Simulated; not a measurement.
A self-consistent single point of TiC (I4mm, 2 atoms in the cell) with the unnamed code.

Method of the run: PBE (plane waves, PAW; the unnamed code).

```xyz
2
Lattice="0.0000 2.1585 2.1585 2.1585 0.0000 2.1585 2.1585 2.1585 0.0000" Properties=species:S:1:pos:R:3 pbc="T T T"
Ti     0.0000     0.0000     0.0500
C      2.1585     2.1585     2.1585
```

Reference input (self-consistent single point, DFT, PBE, plane waves, default PAW files): basis.ecutwfc = 420 eV; kpoints.mp_grid.grid = 13 13 13; hamiltonian.xc = pbe; hamiltonian.pseudopotentials = {kind: paw} (the program's default PAW files); scf.occupations.method = fermi_dirac; scf.occupations.width = 0.1 eV. This run's input differs from it in these lines:

Unnamed-code input:
```diff
@@ -12,3 +12,3 @@
   mp_grid:
-    grid: [13, 13, 13]
+    grid: [26, 26, 26]
 hamiltonian:
@@ -20,3 +20,3 @@
     method: fermi_dirac
-    width: 0.1 eV
+    width: 0.3 eV
 output:
```

Output, abridged:

```
SCF iter   1: F=—  HF=-2752.313235 eV  |F-HF|=—  |Δ(HF+E_count)|=         —  Δρ=4.77e-3  dr2=4.99e-3  ethr=1.77e-3  ⟨swp⟩=4.8  Hψ=178106  notcnv=0
all-band conjugate gradients solve this SCF's bands
automatic band count: the SCF goes on with 18 bands, as 13 were too few: the levels above may hold too much charge
preconditioner: auto → none
SCF iter   2: F=—  HF=-2752.312470 eV  |F-HF|=—  |Δ(HF+E_count)|=   7.65e-4  Δρ=3.41e-3  dr2=2.77e-3  ethr=3.12e-5  ⟨swp⟩=1.0  Hψ=34580  notcnv=0
   [... lines left out ...]
SCF iter   4: F=—  HF=-2752.311991 eV  |F-HF|=—  |Δ(HF+E_count)|=   1.07e-5  Δρ=1.16e-4  dr2=6.78e-7  ethr=3.50e-7  ⟨swp⟩=2.1  Hψ=32947  notcnv=0
iter 5 did not close the SCF: its close was put off for the readings that it lacked (scf_convergence_deferred on its scf_iter line)
SCF iter   5: F=-2752.311991 eV  HF=-2752.311991 eV  |F-HF|=4.26e-8  |Δ(HF+E_count)|=   5.91e-7  Δρ=2.00e-5  dr2=5.43e-8  ethr=4.24e-9  ⟨swp⟩=2.4  Hψ=31265  notcnv=0
SCF iter   6: F=-2752.311991 eV  HF=-2752.311991 eV  |F-HF|=9.29e-10  |Δ(HF+E_count)|=   1.73e-8  Δρ=3.37e-6  dr2=1.68e-9  ethr=3.39e-10  ⟨swp⟩=4.9  Hψ=89458  notcnv=0
SCF 1 converged in 6 iterations: F = -2752.311991 eV  dr2 = 1.68e-9
Free energy (F): -2752.311991 eV
Internal energy: -2752.183897 eV  (E = F + TS)
E sigma→0 (E₀):  -2752.247944 eV
Entropy (-TS):   -0.128095 eV (-64.047 meV/atom)
Fermi energy:    14.862786 eV
--- Forces (eV/Å), atoms counted from 1 ---
  atom   1  Ti     0.00000000     0.00000000    -0.48756751
  atom   2  C      0.00000000     0.00000000     0.48753697
--- Stress (GPa, compression-positive) ---
        3.375874       0.000000       0.000000
        0.000000       3.375874       0.000000
        0.000000       0.000000       4.123964
  P = ⅓ Tr σ = 3.6252 GPa (36.252 kbar)
  The stress holds the Pulay correction. Without it, at fixed plane waves, as pw.x and ABINIT print it: P = 3.3513 GPa
```

The run converged in 6 iterations. Against the reference run the free energy goes down by 24.6 meV/atom, the pressure goes from 3.16 to 3.63 GPa and the largest force moves little (0.482 to 0.488 eV/Å).

The starting cell has typed, rounded lattice constants, without a prior relaxation at this level. Its lattice was rescaled by up to half a per cent. One atom was moved a little off its site on purpose. Spin polarisation is off. With a pressure of about 4 GPa the cell is away from its equilibrium volume at this level. The unnamed code's pressure includes its estimate of the finite-basis (Pulay) stress.

Cost on one core of a shared machine: roughly 40 s.
